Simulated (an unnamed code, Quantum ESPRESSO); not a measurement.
A Quantum ESPRESSO input for a self-consistent single point of N₂ (P1, 4 atoms in the cell) (DFT, PBEsol, plane waves, PseudoDojo standard norm-conserving (PBESOL) pseudopotentials):

```fortran
&control
 calculation = 'scf',
 prefix = 'pwscf',
 outdir = './tmp',
 pseudo_dir = './',
 verbosity = 'high',
 tprnfor = .true.,
 tstress = .true.,
/
&system
 ibrav = 0,
 celldm(1) = 7.837380209,
 nat = 4,
 ntyp = 1,
 ecutwfc = 85,
 occupations = 'fixed',
 nbnd = 16,
/
&electrons
 conv_thr = 1.0d-9,
/
ATOMIC_SPECIES
N     14.0070  N.upf
ATOMIC_POSITIONS crystal
N     0.892674000    0.903865000   -0.008178000
N     0.092348000    0.089714000   -0.001185000
N     0.607530000    0.405341000    0.506298000
N     0.407448000    0.601079000    0.503065000
K_POINTS automatic
6 6 4  0 0 0
CELL_PARAMETERS alat
   1.000000000     0.000000000     0.000000000
   0.000000000     1.000000000     0.000000000
   0.000000000     0.000000000     1.308969579
```

Question: Write the same calculation as an input for the unnamed code.

Answer: One input that does it (others would too):

Unnamed-code input:
```yaml
crystal:
  lattice:
    - [4.147363, 0.000000, 0.000000]
    - [0.000000, 4.147363, 0.000000]
    - [0.000000, 0.000000, 5.428772]
  atoms:
    - { symbol: N, position_ang: [3.702243, 3.748656, -0.044396] }
    - { symbol: N, position_ang: [0.383001, 0.372077, -0.006433] }
    - { symbol: N, position_ang: [2.519647, 1.681096, 2.748576] }
    - { symbol: N, position_ang: [1.689835, 2.492893, 2.731025] }
kpoints:
  mp_grid: { grid: [6, 6, 4] }
hamiltonian:
  xc: pbesol
  pseudopotentials: { paw: { folder: ./paw }, kind: paw }
scf:
  occupations: { method: fixed }
output:
  forces: true
  eigenvalues: true
  stress: true
```

Basis, cutoffs, solver keys and any potentials are the target program's own. This input uses DFT, PBEsol, plane waves, PAW files made with PBE.

The starting cell comes from a database of computed structures (which also holds hypothetical and non-ambient phases and stackings), without a prior relaxation at this level. Its lattice was rescaled by a random factor within 2.5 % of one. For this run, on top of that: atoms moved at random.
